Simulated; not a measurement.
An unnamed-code run: I4mm Co5Ge7; PBE (unnamed code, PAW, scalar-relativistic without spin-orbit coupling).

Input:

Unnamed-code input:
```yaml
crystal:
  lattice:
    - [-3.8196929682, 3.8196929682, 2.9020416311]
    - [3.8196929682, -3.8196929682, 2.9020416311]
    - [3.8196929682, 3.8196929682, -2.9020416311]
  atoms:
    - { symbol: Ge, position: [0.2791467964, 0.7086479658, 0] }
    - { symbol: Ge, position: [0.2791467964, 0.2791467964, 0.5704988306] }
    - { symbol: Ge, position: [0.7086479658, 0.2791467964, 0] }
    - { symbol: Ge, position: [0.7086479658, 0.7086479658, 0.4295011694] }
    - { symbol: Ge, position: [0.079282248, 0.579282248, 0.5] }
    - { symbol: Ge, position: [0.579282248, 0.079282248, 0.5] }
    - { symbol: Ge, position: [0.1007355132, 0.1007355132, 0] }
    - { symbol: Co, position: [0.8206650087, 0.5789016266, 0.7582366179] }
    - { symbol: Co, position: [0.0624283907, 0.8206650087, 0.2417633821] }
    - { symbol: Co, position: [0.8206650087, 0.0624283907, 0.2417633821] }
    - { symbol: Co, position: [0.5789016266, 0.8206650087, 0.7582366179] }
    - { symbol: Co, position: [0.4964204315, 0.4964204315, 0] }
basis: { ecutwfc: 420, ecutrho_ratio: 4, xc_grid: 2, fft_grid_basis: typed }
kpoints: { mp_grid: { grid: [8, 8, 8] } }
hamiltonian:
  xc: pbe
  dispersion: none
  pseudopotentials: { kind: paw }
scf: { occupations: { method: fermi_dirac, width: 0.05 }, convergence: { dr2_threshold: 0.0000000012 } }
output: { forces: true, stress: true }
checkpoint: { write: state.ck, write_every: 1000 }
```

Output:

```
WARN dft: RAYON_NUM_THREADS=4 ignored (pool sized by the plan → 4); use --threads N
Pseudopotentials: kind: paw
Pseudopotential: Ge, paw, valence charge 14
Pseudopotential: Co, paw, valence charge 17
Functional definition: PBE
Crystal: 12 atoms, lattice volume = 169.364 Å³
Basis set: ecut = 420 eV, 3317 PW (Γ), exchange–correlation on 90×90×90 points (8 copies of the dense FFT grid, shifted against one another)
Bands: 104, of which v1, the nominal top of the filled ones, is band 92 counted from 1 (91 counted from 0)
Symmetry: 8 space group operations
Space group: I4mm (ITA 107), of the structure as read, at distance tolerance 5.5e-5 Å
k-points: 59 of 512 (time reversal used)
Initial density: superposition of atomic densities (neutral atoms: chi_scale 0, normalization atom), corrected by the library's trained network
Initial wavefunctions: pseudopotential atomic-orbital guess
Eigensolver: davidson
Functional: x = pbe(κ = 0.804, μ = 0.2195149727645171), c = pbe(β = 0.06672455060314922)
SCF iter   1: F=—  HF=-55698.009106 eV  |F-HF|=—  |Δ(HF+E_count)|=         —  Δρ=1.20e-2  dr2=2.06e-1  ethr=1.77e-3  ⟨swp⟩=5.5  Hψ=20523  notcnv=0  defer=78
all-band conjugate gradients solve this SCF's bands
preconditioner: auto → Kerker (q_TF=auto, 2.764 Å⁻¹)
SCF iter   2: F=—  HF=-55698.000725 eV  |F-HF|=—  |Δ(HF+E_count)|=   8.38e-3  Δρ=4.87e-3  dr2=4.04e-2  ethr=1.13e-4  ⟨swp⟩=2.0  Hψ=7508  notcnv=0  defer=104
SCF iter   3: F=—  HF=-55697.998841 eV  |F-HF|=—  |Δ(HF+E_count)|=   1.88e-3  Δρ=9.20e-4  dr2=2.34e-3  ethr=2.21e-5  ⟨swp⟩=1.0  Hψ=5966  notcnv=0  defer=104
SCF iter   4: F=—  HF=-55697.998746 eV  |F-HF|=—  |Δ(HF+E_count)|=   9.51e-5  Δρ=3.58e-4  dr2=1.97e-4  ethr=1.28e-6  ⟨swp⟩=2.0  Hψ=7739  notcnv=0  defer=104
SCF iter   5: F=—  HF=-55697.998740 eV  |F-HF|=—  |Δ(HF+E_count)|=   6.12e-6  Δρ=1.78e-4  dr2=5.56e-5  ethr=1.08e-7  ⟨swp⟩=2.0  Hψ=10141  notcnv=0  defer=104
SCF iter   6: F=—  HF=-55697.998741 eV  |F-HF|=—  |Δ(HF+E_count)|=   8.35e-7  Δρ=4.86e-5  dr2=3.83e-6  ethr=3.04e-8  ⟨swp⟩=2.1  Hψ=9881  notcnv=0  defer=104
SCF iter   7: F=—  HF=-55697.998684 eV  |F-HF|=—  |Δ(HF+E_count)|=   5.70e-5  Δρ=2.38e-5  dr2=1.06e-6  ethr=2.09e-9  ⟨swp⟩=2.0  Hψ=11360  notcnv=0  defer=104
SCF iter   8: F=—  HF=-55697.998684 eV  |F-HF|=—  |Δ(HF+E_count)|=   3.08e-7  Δρ=1.27e-5  dr2=2.52e-7  ethr=5.82e-10  ⟨swp⟩=2.0  Hψ=10183  notcnv=0  defer=104
SCF iter   9: F=—  HF=-55697.998684 eV  |F-HF|=—  |Δ(HF+E_count)|=   3.46e-9  Δρ=3.72e-6  dr2=3.35e-8  ethr=1.38e-10  ⟨swp⟩=2.3  Hψ=9282  notcnv=0  defer=104
SCF iter  10: F=—  HF=-55697.998684 eV  |F-HF|=—  |Δ(HF+E_count)|=   2.23e-9  Δρ=9.71e-7  dr2=1.90e-9  ethr=1.83e-11  ⟨swp⟩=2.0  Hψ=7156  notcnv=0  defer=104
SCF iter  11: F=-55697.998684 eV  HF=-55697.998684 eV  |F-HF|=2.62e-10  |Δ(HF+E_count)|=  8.00e-11  Δρ=5.58e-7  dr2=3.92e-10  ethr=1.00e-12  ⟨swp⟩=4.0  Hψ=18706  notcnv=0
SCF 1 converged in 11 iterations: F = -55697.998684 eV  dr2 = 3.92e-10
SCF converged after 11 iterations
Free energy (F): -55697.998684 eV
Harris-Foulkes:  -55697.998684 eV  (|F-HF|=2.62e-10)
Internal energy: -55697.953059 eV  (E = F + TS)
E sigma→0 (E₀):  -55697.975872 eV
Entropy (-TS):   -0.045624 eV (-3.802 meV/atom)
Fermi energy:    14.634839 eV
--- Per-component energies (eV) ---
  E_band       = -1983.341901
  E_kinetic    = 3067.370235
  E_local      = -31537.585592  (includes V_loc(G=0)·N_el)
  E_nonlocal   = 5212.113451
  E_hartree    = 13707.507083
  E_xc         = -1330.257539
  E_vxc        = -1487.295178  (∫ρ·V_xc dr)
  E_paw        = -21725.757336  (= ΣΔE_a)
  E_vpaw       = -4652.961937  (= ΣTr[D̂ρ^β])
  E_aug_tail   = 0.002780  (compensation charges beyond the density's cutoff)
  E_ewald      = -23091.346142
  E_smearing   = -0.045624  (= −TS)
  E_closure    = 0.000000  (closes the sum)
  Σ components = -55697.998684   (vs F -55697.998684, Δ=0.00e0)
  [band-id]    e_kinetic+e_local+e_nonlocal+2·e_hartree+e_vxc+e_vpaw+e_augmentation_tail = -1983.342074   (vs E_band -1983.341901, Δ=-1.73e-4)
--- Forces (eV/Å), atoms counted from 1 ---
  atom   1  Ge    -0.00017150     0.00017150     0.00087814
  atom   2  Ge     0.00017150     0.00017150     0.00087814
  atom   3  Ge     0.00017150    -0.00017150     0.00087814
  atom   4  Ge    -0.00017150    -0.00017150     0.00087814
  atom   5  Ge    -0.00000000     0.00000000     0.00008776
  atom   6  Ge    -0.00000000    -0.00000000     0.00008776
  atom   7  Ge     0.00000000     0.00000000     0.00062368
  atom   8  Co    -0.00032844     0.00000000    -0.00107188
  atom   9  Co     0.00000000     0.00032844    -0.00107188
  atom  10  Co     0.00032844    -0.00000000    -0.00107188
  atom  11  Co     0.00000000    -0.00032844    -0.00107188
  atom  12  Co    -0.00000000    -0.00000000    -0.00003363
  max |Σ_I F_I| component: 9.42e-6 eV/Å
--- Stress (GPa, compression-positive) ---
        0.000559       0.000000       0.000000
        0.000000       0.000559      -0.000000
        0.000000      -0.000000      -0.001337
  P = ⅓ Tr σ = -0.0001 GPa (-0.001 kbar)
  The stress holds the Pulay correction. Without it, at fixed plane waves, as pw.x and ABINIT print it: P = -0.0794 GPa
  The stress includes an estimate of the error left by incomplete SCF convergence (largest component 0.0001 GPa).
--- Band table ---
  band table: none
```

Stability against distortions was not tested. Starting moments died away, wholly or in part, for the base; another magnetic solution may exist. All final runs are without spin polarisation. An odd electron count without spin: Co5Ge7. The cell is Co$_{5}$Ge$_{7}$ (space group I4mm, No. 107; run as non-magnetic; a known compound of the Co–Ge system, here with its cell and positions relaxed).
